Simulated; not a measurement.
Take BP in the zinc blende structure (space group F-43m, No. 216; a = 4.520 Å) as the base. Axes: x, y, z lie along the cube axes.

Computed with an electronic-structure code, PBEsol, PAW, cutoff 420 eV, without spin-orbit coupling.

Perturbation: the cell is scaled by 1.0250 in all directions; the atoms relax in the strained cell.

### Question
Predict the stress tensor and what it implies for the stiffness.

### Answer
Stress of the strained cell less that of the base (GPa, compression positive):
```
 -10.90    0.00    0.00
   0.00  -10.90    0.00
   0.00    0.00  -10.90
```

Then B = −ΔP/(ΔV/V₀) with ΔV/V₀ = 0.0769 gives secant stiffness values (nonlinear terms included at this strain): B ≈ 142 GPa.

As a check, the harmonic strain energy −½ V₀ Δσ:ε is 29 meV/atom; the computed energy rise is 32 meV/atom.

No phonon test of stability was made.
